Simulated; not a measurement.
A structure of (Al,Ga)N alloy cell Al5Ga3N8 (wurtzite start) off equilibrium:

```
CELL_PARAMETERS angstrom
      6.32380    -0.00048     0.00028
     -3.16232     5.47633    -0.00028
      0.00045    -0.00026    10.18859
ATOMIC_POSITIONS crystal
  Ga 0.16572 0.33428 0.99910
  Ga 0.16572 0.33428 0.49910
  Al 0.16707 0.83257 0.99923
  Al 0.16707 0.83257 0.49923
  Al 0.66743 0.33293 0.99923
  Al 0.66743 0.33293 0.49923
  Al 0.66634 0.83366 0.99915
  Al 0.66634 0.83366 0.49915
  Ga 0.33387 0.16613 0.24939
  Ga 0.33387 0.16613 0.74939
  Al 0.33440 0.66765 0.24946
  Al 0.33440 0.66765 0.74946
  Al 0.83235 0.16560 0.24946
  Al 0.83235 0.16560 0.74946
  Ga 0.83285 0.66715 0.24917
  Ga 0.83285 0.66715 0.74917
  N  0.16318 0.33682 0.19232
  N  0.16318 0.33682 0.69232
  N  0.16996 0.82927 0.18610
  N  0.16996 0.82927 0.68610
  N  0.67073 0.33004 0.18610
  N  0.67073 0.33004 0.68610
  N  0.66309 0.83691 0.18675
  N  0.66309 0.83691 0.68675
  N  0.33653 0.16347 0.44204
  N  0.33653 0.16347 0.94204
  N  0.33769 0.67436 0.43676
  N  0.33769 0.67436 0.93676
  N  0.82564 0.16231 0.43676
  N  0.82564 0.16231 0.93676
  N  0.83315 0.66685 0.44299
  N  0.83315 0.66685 0.94299
```

Method: PBE (plane waves to 420 eV, PAW). Spin–orbit coupling is left out. Its k-point mesh 4×4×2, Fermi–Dirac width 0.01 eV.

Task: What forces act on the atoms (eV/Å, in the order given), and what is the pressure?

Result: 
| atom | Fx | Fy | Fz |
|---|---|---|---|
| Ga1 | -0.012 | 0.007 | -0.011 |
| Ga2 | -0.012 | 0.007 | -0.011 |
| Al3 | 0.008 | -0.021 | -0.059 |
| Al4 | 0.008 | -0.021 | -0.059 |
| Al5 | 0.023 | 0.003 | -0.059 |
| Al6 | 0.023 | 0.003 | -0.059 |
| Al7 | -0.034 | 0.019 | -0.067 |
| Al8 | -0.034 | 0.019 | -0.067 |
| Ga9 | 0.035 | -0.020 | -0.023 |
| Ga10 | 0.035 | -0.020 | -0.023 |
| Al11 | -0.009 | 0.048 | -0.059 |
| Al12 | -0.009 | 0.048 | -0.059 |
| Al13 | -0.046 | -0.016 | -0.059 |
| Al14 | -0.046 | -0.016 | -0.059 |
| Ga15 | 0.039 | -0.023 | -0.001 |
| Ga16 | 0.039 | -0.023 | -0.001 |
| N17 | -0.074 | 0.042 | 0.140 |
| N18 | -0.074 | 0.042 | 0.140 |
| N19 | 0.050 | -0.044 | -0.060 |
| N20 | 0.050 | -0.044 | -0.060 |
| N21 | 0.064 | -0.021 | -0.060 |
| N22 | 0.064 | -0.021 | -0.060 |
| N23 | -0.055 | 0.032 | 0.035 |
| N24 | -0.055 | 0.032 | 0.035 |
| N25 | 0.066 | -0.038 | 0.130 |
| N26 | 0.066 | -0.038 | 0.130 |
| N27 | -0.021 | 0.042 | -0.014 |
| N28 | -0.021 | 0.042 | -0.014 |
| N29 | -0.047 | -0.003 | -0.014 |
| N30 | -0.047 | -0.003 | -0.014 |
| N31 | 0.012 | -0.007 | 0.181 |
| N32 | 0.012 | -0.007 | 0.181 |

Pressure: 0.54 GPa.
